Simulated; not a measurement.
Electronic density of states of amorphous In$_{20}$Sn$_{2}$O$_{34}$H$_{2}$, density 6.34 g/cm³, on a 2×2×2 Γ-centred mesh with a Gaussian width of 0.1 eV; energies count from the Fermi level. Cell and mesh are small, so fine structure isn't converged. The separate humps between -2 eV and the Fermi level, and the zeros between them, come from sampling a steep conduction band at few k-points and aren't defect levels parted by real gaps. The numbers are results of PBE, scalar-relativistic without spin-orbit coupling (plane waves to 420 eV, PAW), not measurements. Sampling: a 2×2×2 Γ-centred mesh; Fermi-Dirac width 0.02 eV; no spin polarisation. The usual formal charges leave 2 electrons over, so the level spacing at the Fermi energy parts defect or band states and needn't be the band gap. The spare electrons fill defect levels or the bottom of the conduction band, and the levels at the Fermi energy are partly filled.

It comes from a melt-quench run on a machine-learned potential (CHGNet), relaxed afterwards by DFT. O atoms were pushed apart under 1.9 Å during the dynamics, to hinder bonds among them. The hot cell started wider than the set density and was brought back towards it in steps. It is the lowest in DFT energy of 2 quenches. It is a model cell: composition and starting density were chosen by hand, and all elements were melted together. No dispersion term was used. Its density started from a set value of 6.58 and ended at 6.34 g/cm³. The quench (nominally 530 K/ps over its main leg) was far faster than any real one, so the model tends to hold more defects than a real film. One small periodic cell is one sample of the glass; other quenches scatter about these values. Volume and shape were free in the relaxation. On a 2×2×2 Γ-centred mesh force components of up to 0.14 eV/Å stay, since the relaxation ran on the zone centre alone.

```tsv
E - EF (eV)	states/(eV atom)
-12.00	0.00
-11.90	0.00
-11.80	0.00
-11.70	0.00
-11.60	0.00
-11.50	0.00
-11.40	0.00
-11.30	0.00
-11.20	0.00
-11.10	0.00
-11.00	0.00
-10.90	0.00
-10.80	0.00
-10.70	0.00
-10.60	0.00
-10.50	0.00
-10.40	0.00
-10.30	0.00
-10.20	0.00
-10.10	0.00
-10.00	0.00
-9.90	0.00
-9.80	0.00
-9.70	0.00
-9.60	0.00
-9.50	0.00
-9.40	0.00
-9.30	0.00
-9.20	0.00
-9.10	0.00
-9.00	0.04
-8.90	0.15
-8.80	0.19
-8.70	0.23
-8.60	0.23
-8.50	0.15
-8.40	0.04
-8.30	0.00
-8.20	0.00
-8.10	0.00
-8.00	0.01
-7.90	0.11
-7.80	0.18
-7.70	0.15
-7.60	0.28
-7.50	0.38
-7.40	0.46
-7.30	0.49
-7.20	0.49
-7.10	0.46
-7.00	0.46
-6.90	0.51
-6.80	0.47
-6.70	0.35
-6.60	0.36
-6.50	0.40
-6.40	0.36
-6.30	0.26
-6.20	0.26
-6.10	0.32
-6.00	0.43
-5.90	0.50
-5.80	0.45
-5.70	0.48
-5.60	0.51
-5.50	0.55
-5.40	0.61
-5.30	0.57
-5.20	0.57
-5.10	0.60
-5.00	0.62
-4.90	0.65
-4.80	0.65
-4.70	0.68
-4.60	0.64
-4.50	0.66
-4.40	0.72
-4.30	0.73
-4.20	0.72
-4.10	0.71
-4.00	0.77
-3.90	0.79
-3.80	0.82
-3.70	0.81
-3.60	0.86
-3.50	0.92
-3.40	0.92
-3.30	0.94
-3.20	0.97
-3.10	1.04
-3.00	1.10
-2.90	1.11
-2.80	1.03
-2.70	1.00
-2.60	0.91
-2.50	0.64
-2.40	0.39
-2.30	0.23
-2.20	0.07
-2.10	0.01
-2.00	0.01
-1.90	0.02
-1.80	0.01
-1.70	0.00
-1.60	0.00
-1.50	0.00
-1.40	0.00
-1.30	0.00
-1.20	0.00
-1.10	0.00
-1.00	0.00
-0.90	0.00
-0.80	0.00
-0.70	0.02
-0.60	0.07
-0.50	0.10
-0.40	0.06
-0.30	0.01
-0.20	0.00
-0.10	0.02
0.00	0.07
0.10	0.08
0.20	0.08
0.30	0.08
0.40	0.12
0.50	0.10
0.60	0.05
0.70	0.03
0.80	0.05
0.90	0.07
1.00	0.07
1.10	0.13
1.20	0.13
1.30	0.16
1.40	0.23
1.50	0.22
1.60	0.16
1.70	0.18
1.80	0.23
1.90	0.28
2.00	0.30
2.10	0.29
2.20	0.32
2.30	0.32
2.40	0.31
2.50	0.32
2.60	0.33
2.70	0.34
2.80	0.38
2.90	0.36
3.00	0.27
3.10	0.27
3.20	0.32
3.30	0.27
3.40	0.18
3.50	0.11
3.60	0.08
3.70	0.16
3.80	0.25
3.90	0.22
4.00	0.20
4.10	0.27
4.20	0.29
4.30	0.29
4.40	0.36
4.50	0.33
4.60	0.26
4.70	0.30
4.80	0.34
4.90	0.30
5.00	0.29
5.10	0.36
5.20	0.32
5.30	0.26
5.40	0.28
5.50	0.35
5.60	0.37
```
